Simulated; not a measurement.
Take PbO₂ in the rutile structure (space group P4_2/mnm, No. 136; a = 4.998 Å, c = 3.411 Å) as the base.

Structures relaxed with PBEsol, no SOC.

Base:

Simulated powder pattern, Cu Kα, λ = 1.54184 Å (kinematic, ideal powder, no thermal factors, no anomalous dispersion; the 14 strongest lines at most, above 2 %, up to 2θ = 90°):

| 2θ (°) | I/Imax (%) | hkl |
|---|---|---|
| 25.20 | 100 | (110) |
| 31.76 | 95 | (101) |
| 35.93 | 30 | (200) |
| 48.70 | 73 | (211) |
| 51.73 | 16 | (220) |
| 53.74 | 8.2 | (002) |
| 58.38 | 18 | (310) |
| 60.24 | 19 | (112) |
| 61.99 | 21 | (301) |
| 66.35 | 11 | (202) |
| 73.78 | 17 | (321) |
| 77.83 | 10.0 | (222) |
| 83.36 | 14 | (312) |
| 84.89 | 14 | (411) |

After one change:

Simulated powder pattern, Cu Kα, λ = 1.54184 Å (kinematic, ideal powder, no thermal factors, no anomalous dispersion; the 14 strongest lines at most, above 2 %, up to 2θ = 90°):

```tsv
2θ (°)	I/Imax (%)
24.45	100
30.81	95
34.85	30
47.20	74
50.12	17
52.05	8.3
56.53	19
58.32	19
59.99	21
64.18	12
71.29	18
75.16	10
80.42	14
81.87	15
```

### Question
Which change produced these results?
(A) isotropic strain +1.80 %
(B) isotropic strain +2.40 %
(C) isotropic strain +3.00 %
(D) isotropic strain +0.60 %

### Answer
C, isotropic strain +3.00 %. Its volume per atom is 15.52 Å³ against 14.20 Å³, and its space group is P4_2/mnm (No. 136).

Whether these cells are dynamically stable was not tested. The final runs are not spin-polarised.
